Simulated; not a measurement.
Starting structure for Co on the 1x1 (100) surface of rock-salt MgO (cut with top plane Mg + O), one in a 2x2 cell, started at the site 'bridge Mg-O (span 2.1 Å)'.

Host crystal: rock-salt MgO, with a band gap (PBE, scalar-relativistic without spin-orbit coupling).

```
CELL_PARAMETERS angstrom
      6.01553     0.00000     0.00000
      0.00000     6.01553     0.00000
      0.00000     0.00000    25.50000
ATOMIC_POSITIONS crystal
  Mg 0.25000 0.25000 0.37584
  Mg 0.25000 0.75000 0.37584
  Mg 0.75000 0.25000 0.37584
  Mg 0.75000 0.75000 0.37584
  O  0.00000 0.00000 0.37390
  O  0.00000 0.50000 0.37390
  O  0.50000 0.00000 0.37390
  O  0.50000 0.50000 0.37390
  Mg 0.00000 0.00000 0.45809
  Mg 0.00000 0.50000 0.45809
  Mg 0.50000 0.00000 0.45809
  Mg 0.50000 0.50000 0.45809
  O  0.25000 0.25000 0.45846
  O  0.25000 0.75000 0.45846
  O  0.75000 0.25000 0.45846
  O  0.75000 0.75000 0.45846
  Mg 0.25000 0.25000 0.54191
  Mg 0.25000 0.75000 0.54191
  Mg 0.75000 0.25000 0.54191
  Mg 0.75000 0.75000 0.54191
  O  0.00000 0.00000 0.54154
  O  0.00000 0.50000 0.54154
  O  0.50000 0.00000 0.54154
  O  0.50000 0.50000 0.54154
  Mg 0.00000 0.00000 0.62416
  Mg 0.00000 0.50000 0.62416
  Mg 0.50000 0.00000 0.62416
  Mg 0.50000 0.50000 0.62416
  O  0.25000 0.25000 0.62610
  O  0.25000 0.75000 0.62610
  O  0.75000 0.25000 0.62610
  O  0.75000 0.75000 0.62610
  Co 0.12500 0.12500 0.72335
```

Method: PBE (plane waves to 420 eV, PAW).

Set-up: 33 atoms, 6.4 Å thick at the start under the adsorbate (thin: gaps and levels are the slab's own); mesh 3x3x1; 0.01 eV smearing; dipole correction on; 16 atoms held, the rest relaxed; start symmetry kept, larger cells not searched; spin-polarised, no spin-orbit, no U, no dispersion correction. Held atoms (counted from 1): 1, 2, 3, 4, 5, 6, 7, 8, 9, 10, 11, 12, 13, 14, 15, 16.

### Question
Which atoms move most when this structure relaxes, how far, and what energy is gained?

### Answer
the energy falls by 0.69 eV. The run ends with a moment of 3.0 μB a cell. At the end it is bonded to 4 Mg + O. In PBE it is, or lies within 0.03 eV of, the lowest of the starts that converged. Moves over a fifth of the largest (Å, atoms counted from 1):

```
atom    Δx    Δy     Δz
----  ----  ----  -----
Co33  0.82  0.82  -0.49
```

Path of the relaxation:

```csv
step,E − E_final (eV)
1,0.695
2,0.579
4,0.298
5,0.179
8,0.020
9,0.007
11,0.000
12,0.000
```
